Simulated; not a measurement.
The starting structures come from a database of crystals and need not be the phases stable at ambient conditions.

 Where the default PAW files enter, the runs use the earlier of the program's two default sets.

By PBEsol, the system below comes out a metal.

Consider the following.

```
Mn
1.0
    2.48365     0.00000     0.00000
   -1.24182     2.15090     0.00000
    0.00000     0.00000     4.02620
Mn
2
Direct
  0.66667   0.33333   0.75000
  0.33333   0.66667   0.25000
```

Space group of this cell: P6_3/mmc, hcp (Mg type). The cell is taken as given; by PBEsol its mean pressure is -11.5 GPa.

Level of theory: PBEsol (plane waves, PAW).

The current runs along the normal of the first two printed vectors; no spin polarization (manganese is held non-magnetic) and no spin-orbit coupling. Scaled by the factor s: all lengths (ions clamped). The meshes follow the cell: 30×30×14 and 48×48 across at s = 0.98, 30×30×14 and 42×42 across at s = 1.00, 30×30×14 and 42×42 across at s = 1.02.

```csv
s,mean pressure (GPa),ballistic conductance per area (both spins) (× 10¹⁵ S/m²)
0.98,6.5,2.08
1.00,-11.5,2.00
1.02,-25.0,?
```

Question: Take the slope of the ballistic conductance per area (both spins) against ln s from the two given rows, extrapolate to s = 1.02, and say what the run there gives.

Answer: Slope = (2.08 − 2.00) / ln 0.98 = -3.96 × 10¹⁵ S/m². The line gives 2.00 + (-3.96) × ln 1.02 = 1.92 × 10¹⁵ S/m². The run gives 1.91 × 10¹⁵ S/m², on the line to within about 0.01 × 10¹⁵ S/m², too little to read as curvature at these rounded values.
